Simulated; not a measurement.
BaHCl with two functionals, pressure 3 GPa

Start from BaHCl (space group P4/nmm, No. 129; a = 4.4182 Å, c = 7.2675 Å).

(Cell as relaxed with PBE.)

Levels (PAW): PBE (420 eV, no SOC); r2SCAN (500 eV, no spin-orbit coupling).

Each level relaxes its own structure.

```tsv
base	PBE	r2SCAN
volume per atom	23.64 Å³	23.35 Å³
lattice parameter a	4.418 Å	4.400 Å
band gap	3.46 eV	3.79 eV
```

Modification: cell and atoms relaxed at a pressure of 3 GPa.

| quantity | PBE | r2SCAN |
|---|---|---|
| gap character | direct at Z | direct at Z |
| lattice parameter a | 4.326 Å | 4.317 Å |
| electron mass | 0.77 mₑ along k, 0.47 mₑ across (at Z) | 0.73 mₑ along k, 0.45 mₑ across (at Z) |

PBE's lattice parameter a lies 0.009 Å above r2SCAN's (0.2 %); the two agree on the gap character. Neither level is exact; r2SCAN is the comparison here, not a measurement.

Load acts through the strain it causes; cell and atoms are relaxed under it. Masses are band curvatures over ±0.01 Å⁻¹ around the edge. Along k means along the line from Γ to the band edge. Stability against distortions was not tested.
